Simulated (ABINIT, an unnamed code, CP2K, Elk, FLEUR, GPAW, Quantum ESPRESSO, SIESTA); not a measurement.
## Code comparison for Te₂Mo (P6_3/mmc, 6 atoms in the cell)

Self-consistent single point.

```
CELL_PARAMETERS angstrom
      3.50111     0.00000     0.00000
     -1.75056     3.03205     0.00000
      0.00000     0.00000    14.38265
ATOMIC_POSITIONS crystal
  Te 0.33333 0.66667 0.62782
  Te 0.66667 0.33333 0.37218
  Te 0.66667 0.33333 0.12782
  Te 0.33333 0.66667 0.87218
  Mo 0.33333 0.66667 0.25000
  Mo 0.66667 0.33333 0.75000
```

All programs got the same cell, k-point mesh and kind of occupations (some realise fixed ones as a very narrow smearing) (in the unnamed code's words: kpoints.mp_grid.grid = 6 6 2; scf.occupations.method = fixed); potentials, basis and cutoffs are each program's usual ones.

```json
[
 {"code": "SIESTA", "model": "GGA PBE, numerical atomic orbitals DZP, PseudoDojo PBE standard norm-conserving potentials (rewritten from UPF to PSML)", "pressure (GPa)": "7.79", "largest force (eV/Å)": "1.554", "gap on the mesh (eV)": "0.974", "k-points": "46", "cutoff": "grid 300 Ry"},
 {"code": "unnamed code", "model": "PBE, PAW files", "pressure (GPa)": "6.37", "largest force (eV/Å)": "1.025", "gap on the mesh (eV)": "0.982", "k-points": "14", "cutoff": "420 eV"},
 {"code": "Elk", "model": "PBE, all-electron FP-LAPW, Elk's shipped species files, default APW+lo basis", "pressure (GPa)": "–", "largest force (eV/Å)": "–", "gap on the mesh (eV)": "0.969", "k-points": "14", "cutoff": "rgkmax 7"},
 {"code": "CP2K", "model": "PBE, GPW, DZVP-MOLOPT-SR-GTH basis, GTH-PBE potentials (GTH_POTENTIALS)", "pressure (GPa)": "8.58", "largest force (eV/Å)": "1.275", "gap on the mesh (eV)": "0.963", "k-points": "40", "cutoff": "grid 500 Ry"},
 {"code": "FLEUR", "model": "PBE, all-electron FLAPW (FLEUR), scalar-relativistic valence", "pressure (GPa)": "–", "largest force (eV/Å)": "1.048", "gap on the mesh (eV)": "0.980", "k-points": "14", "cutoff": "Kmax 4.2 1/bohr"},
 {"code": "Quantum ESPRESSO", "model": "PBE, PSlibrary PAW (PBE) pseudopotentials", "pressure (GPa)": "6.54", "largest force (eV/Å)": "1.087", "gap on the mesh (eV)": "0.968", "k-points": "14", "cutoff": "55 Ry"},
 {"code": "ABINIT", "model": "PBE, norm-conserving pseudopotentials (PseudoDojo nc-sr-05 PBE standard)", "pressure (GPa)": "6.40", "largest force (eV/Å)": "1.032", "gap on the mesh (eV)": "0.977", "k-points": "14", "cutoff": "41 Ha"},
 {"code": "GPAW", "model": "PBE, GPAW PAW datasets PBE (gpaw-data 1.0.1)", "pressure (GPa)": "5.70", "largest force (eV/Å)": "0.938", "gap on the mesh (eV)": "0.963", "k-points": "14", "cutoff": "550 eV"}
]
```

A dash marks a value that a program does not give, or that is left out as unsure.

Gaps are read on the mesh.

The spread over the programs that give each value: pressure within 2.88 GPa; largest force within 0.616 eV/Å; gap on the mesh within 0.019 eV.

The starting cell comes from a database of computed structures (which also holds hypothetical and non-ambient phases and stackings), without a prior relaxation at this level. Its lattice was rescaled by a random factor within 2.5 % of one. On the unnamed code's run: Spin-orbit coupling is off. In the base run, with a pressure of about 6 GPa the cell is away from its equilibrium volume at this level. In the base run, forces exceed 1 eV/Å.

**Question.** Why do the programs differ, and what cannot be compared?

**Answer.** Differences of this kind can come from the potentials, where these differ, and from what each basis and cutoff leave unconverged. The valence holds different numbers of electrons (SIESTA 92, the unnamed code 92, CP2K 52, FLEUR 92, Quantum ESPRESSO 52, ABINIT 92, GPAW 52). The zero of total energies and Fermi levels follows the potentials and each program's conventions, so they are not compared here. SIESTA and CP2K use small atom-centred bases, whose incompleteness enters pressures, forces and empty levels differently from a plane-wave cutoff. Elk and FLEUR treat all electrons, but the usual bases taken here (sphere radii, linearisation, local orbitals, empty states) were not tested for convergence, so the values are no reference for the others. The unnamed code's pressure is given at a fixed set of plane waves, as the other plane-wave codes print theirs; with its correction for the finite basis it is 6.40 GPa. The programs reduce the same mesh by symmetry to different extents, which changes the work and not the result. In the pressure, SIESTA (by 1.40) and CP2K (by 2.20) lie more than 1 GPa from the median of the plane-wave programs. In the force vectors, SIESTA (by 0.526), CP2K (by 0.247) and GPAW (by 0.090) lie more than 0.08 eV/Å from the median of the plane-wave programs.

Keys are those of the unnamed code.
